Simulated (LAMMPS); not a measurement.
Symmetric tilt boundaries about [1-10] in Cu (fcc) at 0 K, each the lowest of many starting structures.

Level of theory: classical force field (static), pair style eam, the elements' _smf7.eam files (smf7) (LAMMPS).

```json
[
 {"rotation (°)": "16.1", "energy": "0.539 J/m²", "Σ": "51", "excess volume": "0.13 Å", "plane": "(1 1 10)"},
 {"rotation (°)": "20.0", "energy": "0.592 J/m²", "Σ": "33", "excess volume": "0.17 Å", "plane": "(118)"},
 {"rotation (°)": "22.8", "energy": "0.611 J/m²", "Σ": "51", "excess volume": "0.18 Å", "plane": "(117)"},
 {"rotation (°)": "26.5", "energy": "0.669 J/m²", "Σ": "19", "excess volume": "0.19 Å", "plane": "(116)"},
 {"rotation (°)": "31.6", "energy": "0.663 J/m²", "Σ": "27", "excess volume": "0.23 Å", "plane": "(115)"},
 {"rotation (°)": "38.9", "energy": "0.583 J/m²", "Σ": "9", "excess volume": "0.13 Å", "plane": "(114)"},
 {"rotation (°)": "50.5", "energy": "0.297 J/m²", "Σ": "11", "excess volume": "0.15 Å", "plane": "(113)"},
 {"rotation (°)": "55.9", "energy": "0.323 J/m²", "Σ": "41", "excess volume": "0.07 Å", "plane": "(338)"},
 {"rotation (°)": "61", "energy": "0.504 J/m²", "Σ": "97", "excess volume": "0.05 Å", "plane": "(5 5 12)"},
 {"rotation (°)": "70.5", "energy": "0.550 J/m²", "Σ": "3", "excess volume": "0.04 Å", "plane": "(112)"},
 {"rotation (°)": "86.6", "energy": "0.577 J/m²", "Σ": "17", "excess volume": "0.03 Å", "plane": "(223)"},
 {"rotation (°)": "89.4", "energy": "0.578 J/m²", "Σ": "99", "excess volume": "0.06 Å", "plane": "(7 7 10)"},
 {"rotation (°)": "99.4", "energy": "0.433 J/m²", "Σ": "43", "plane": "(556)"},
 {"rotation (°)": "102", "energy": "0.330 J/m²", "Σ": "81", "plane": "(778)"},
 {"rotation (°)": "109", "energy": "0.007 J/m²", "Σ": "3", "excess volume": "0.00 Å", "plane": "(111)"},
 {"rotation (°)": "118", "energy": "0.250 J/m²", "Σ": "67", "plane": "(776)"},
 {"rotation (°)": "121", "energy": "0.481 J/m²", "Σ": "33", "excess volume": "0.22 Å", "plane": "(554)"},
 {"rotation (°)": "124", "energy": "0.566 J/m²", "Σ": "41", "excess volume": "0.22 Å", "plane": "(443)"},
 {"rotation (°)": "136", "energy": "0.793 J/m²", "Σ": "57", "excess volume": "0.26 Å", "plane": "(774)"},
 {"rotation (°)": "141", "energy": "0.790 J/m²", "Σ": "9", "excess volume": "0.20 Å", "plane": "(221)"},
 {"rotation (°)": "148", "energy": "0.808 J/m²", "Σ": "27", "excess volume": "0.21 Å", "plane": "(552)"},
 {"rotation (°)": "153", "energy": "0.779 J/m²", "Σ": "19", "excess volume": "0.23 Å", "plane": "(331)"}
]
```

Caution (rows 22.8; 102; 121; 153): under three starts came within 2 percent of the lowest energy, so a lower structure may have been missed.
